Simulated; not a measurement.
Some atoms of an NVE trajectory of Li3OCl (antiperovskite; a metastable compound), cell Li81Cl27O27, started from the crystal [in the run: it stayed crystalline; mean temperature 490 K (target 500 K); density 1.96 g/cm³, volume +2 % from the start crystal's]; time step 1.5 fs, velocity Verlet. All values below come from PBE (plane waves, PAW). On the run's last frame a denser k-mesh moved the forces by 0.002 eV/Å rms, the static pressure by -0.06 GPa and the free energy by -1 meV/atom, which is about how far such values are converged.

```
atom   mass (u)                 x y z (Å)                      v (Å/fs)                F (eV/Å)
-----  --------  ------------------------  ----------------------------  ----------------------
Li5       6.940  -0.02084 1.94390 1.89860  -0.008464 0.009874 -0.004099  -0.0510 -0.1593 0.1278
Li18      6.940  2.11629 6.11075 -0.00309   -0.005875 0.006469 0.001444  -0.1094 -0.1240 0.0824
Li19      6.940   2.09105 3.75374 1.92345   0.012799 -0.003321 0.006844   -0.0341 0.6505 0.0190
Li28      6.940   1.50834 6.08623 7.90572   0.020716 0.011752 -0.006802   0.5056 -0.4049 0.3162
O66      15.999   6.06111 5.87377 6.07253   0.002043 -0.001979 0.004538  0.0186 -0.1364 -0.1869
Li83      6.940   6.05405 9.35115 3.97740  -0.020617 -0.007509 0.003097    0.0483 0.5611 0.5007
Cl107    35.450   7.86174 3.80483 0.14849  -0.005296 -0.003756 0.004576   0.0685 0.1127 -0.4189
Cl112    35.450   7.72097 3.68751 3.91739  -0.000867 0.003130 -0.001298    0.3166 0.5776 0.2316
```

Question: Give their positions one step later.

Answer: x' = x + vΔt + FΔt²/(2m), with 1 eV/(Å·u) = 0.0096485 Å/fs².
| atom | x' y' z' (Å) |
|---|---|
| Li5 | -0.03361 1.95846 1.89265 |
| Li18 | 2.10731 6.12026 -0.00080 |
| Li19 | 2.11019 3.74978 1.93374 |
| Li28 | 1.54021 6.10322 7.89601 |
| O66 | 6.06419 5.87071 6.07921 |
| Li83 | 6.02320 9.34076 3.98283 |
| Cl107 | 7.85382 3.79923 0.15522 |
| Cl112 | 7.71977 3.69238 3.91552 |
